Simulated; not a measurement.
## MgH2: H interstitial (started 1.63 Å from the nearest host atom), symmetric start

Base system: a 12-atom supercell of MgH2 in the rutile structure (space group P4_2/mnm, No. 136; a = 4.4762 Å, c = 3.0079 Å) at its relaxed geometry.

Modification: one H atom is added in an open site, starting 1.63 Å from the nearest host atom, atoms relaxed at fixed cell.

The values are results of Kohn–Sham DFT with the PBEsol functional, run with PAW and 420 eV plane waves, without spin-orbit coupling, not measurements. k-mesh 6×6×6 (Γ-centred); smearing 0.01 eV (Fermi–Dirac).

| quantity | base | changed | shift |
|---|---|---|---|
| pressure | 0.0 GPa | 0.1 GPa | +0.1 GPa |
| largest displacement of a host atom from its site in the perfect cell | – | 0.61 Å | – |
| Mg atoms around the final site of the added atom (H neighbours not counted) | – | 4 Mg at 2.11–2.31 Å | – |
| a short H–H distance in the relaxed cell | – | 1.67 Å | – |

MgH2 itself is non-magnetic, and the base cell was run without spin polarisation. In so small a cell the defect repeats every few ångströms: this is an ordered compound, not a dilute defect. A case with no gap was solved on a k-mesh chosen for an insulator, which is coarse for it. The defect started on the symmetric site and kept its symmetry, so it may sit on a saddle. The defect cell is spin-polarised and ends with 0.3 μB, a fractional moment that hangs on the mesh and smearing.
